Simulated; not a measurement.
Data:

```xyz
2
Lattice="0.0283 1.8043 1.7698 1.8043 0.0283 1.7698 1.8326 1.8326 0.0000" Properties=species:S:1:pos:R:3 pbc="T T T"
C      0.0000     0.0000     0.0011
C      0.9163     0.9163     0.8838
```

Method: PBE, rigid bands (plane waves, PAW, scalar-relativistic). Condition of this run: uniaxial stress along [110] of -33 GPa (compression positive) (the target of the relaxation). How the cell was made: cell and atoms relaxed with PBEsol, then loaded as said.

Problem. Predict the electron conductivity mass (n e² τ/σ) at 300 K, from the diagonal elements of σ along the Cartesian axes.

Solution. 0.30 (x), 0.30 (y), 2.2 (z) mₑ.

Problem. What conductivity effective mass do dilute holes have at 300 K?

Solution. 0.35 (x), 0.35 (y), 0.66 (z) mₑ.

Problem. And the band gap?

Solution. 3.53 eV at this level; semilocal functionals usually fall short of the measured gap.

The masses along x, y and z come from the diagonal elements of σ. Under this stress σ also has an xy element, so x and y are not principal axes: both carriers are lighter along [110] than along [1-10]. Rigid bands, one relaxation time for all states, no polarons. Spin-orbit coupling is left out. Geometry: cell and atoms relaxed with PBEsol.
